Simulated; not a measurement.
A run: Mo with a change (Mo → Nb); PBEsol, PAW, 420 eV (spin-orbit coupling left out).

Input:

Input:
```yaml
crystal:
  lattice:
    - [-1.6356247224, 1.6356247224, 1.6356247224]
    - [1.6356247224, -1.6356247224, 1.6356247224]
    - [1.6356247224, 1.6356247224, -1.6356247224]
  atoms:
    - { symbol: Nb, position: [0, 0, 0] }
basis: { ecutwfc: 420, ecutrho_ratio: 4, xc_grid: 2, fft_grid_basis: typed }
kpoints: { mp_grid: { grid: [20, 20, 20] } }
hamiltonian:
  xc: pbesol
  dispersion: none
  pseudopotentials: { kind: paw }
scf: { occupations: { method: fermi_dirac, width: 0.05 }, convergence: { dr2_threshold: 0.0000000001 } }
output: { forces: true, stress: true }
checkpoint: { write: state.ck, write_every: 1000 }
```

Output (explanatory and most iteration lines left out):

```
Pseudopotential: Nb, paw, valence charge 13
Crystal: 1 atoms, lattice volume = 17.503 Å³
Basis set: ecut = 420 eV, 321 PW (Γ), exchange–correlation on 40×40×40 points (8 copies of the dense FFT grid, shifted against one another)
Bands: 11, of which v1, the nominal top of the filled ones, is band 7 counted from 1 (6 counted from 0)
Symmetry: 48 space group operations
Space group: Im-3m (ITA 229), of the structure as read, at distance tolerance 2.6e-5 Å
k-points: 256 of 8000
Functional: x = pbesol(κ = 0.804, μ = 0.12345679012345678), c = pbesol(β = 0.046)
SCF iter   1: F=—  HF=-4495.461464 eV  |F-HF|=—  |Δ(HF+E_count)|=         —  Δρ=6.06e-3  dr2=5.26e-3  ethr=1.77e-3  ⟨swp⟩=5.1  Hψ=16499  notcnv=0
SCF iter   2: F=—  HF=-4495.459648 eV  |F-HF|=—  |Δ(HF+E_count)|=   1.82e-3  Δρ=2.02e-3  dr2=2.56e-4  ethr=4.05e-5  ⟨swp⟩=2.5  Hψ=6714  notcnv=0  defer=12
SCF 1 converged in 6 iterations: F = -4495.459603 eV  dr2 = 1.76e-12
SCF converged after 6 iterations
Free energy (F): -4495.459603 eV
Internal energy: -4495.448189 eV  (E = F + TS)
E sigma→0 (E₀):  -4495.453896 eV
Entropy (-TS):   -0.011414 eV (-11.414 meV/atom)
Fermi energy:    18.244004 eV
--- Forces (eV/Å), atoms counted from 1 ---
  atom   1  Nb     0.00000000    -0.00000000    -0.00000000
--- Stress (GPa, compression-positive) ---
        0.001292      -0.000000      -0.000000
        0.000000       0.001292      -0.000000
        0.000000      -0.000000       0.001292
  P = ⅓ Tr σ = 0.0013 GPa (0.013 kbar)
```

Relaxations can't break the symmetry they start with, and stability was not tested.
